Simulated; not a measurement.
Effect of uniaxial strain ε_xx = −4.09 % on Mo

The parent structure is Mo in the bcc (W type) structure (space group Im-3m, No. 229; a = 3.161 Å; relaxed with 0.1 eV smearing). Axes: x, y, z lie along the cube axes.

Modification: uniaxial strain ε_xx = −4.09 %, all other strain components held at zero; the atoms relax in the strained cell.

All numbers come from PBE, no spin-orbit coupling. Γ-centred 29×29×29 mesh, Fermi–Dirac width 0.1 eV.

The volume per atom decreases by 0.646 Å³ to 15.15 Å³ and the space group becomes I4/mmm (No. 139) (base: Im-3m (No. 229)). The shortest interatomic distance falls by 0.037 Å (2.738 Å → 2.701 Å) and the energy goes up by 41 meV/atom. The band gap remains zero and the stress (xx, yy, zz, yz, xz, xy; compression positive) is (21.3, 7.4, 7.4, 0.0, 0.0, 0.0) GPa.

Final structure:

```xyz
1
Lattice="-1.5159 1.5806 1.5806 1.5159 -1.5806 1.5806 1.5159 1.5806 -1.5806" Properties=species:S:1:pos:R:3 pbc="T T T"
Mo     0.0000     0.0000     0.0000
```

No phonon test of stability was made. All final runs are without spin polarisation.
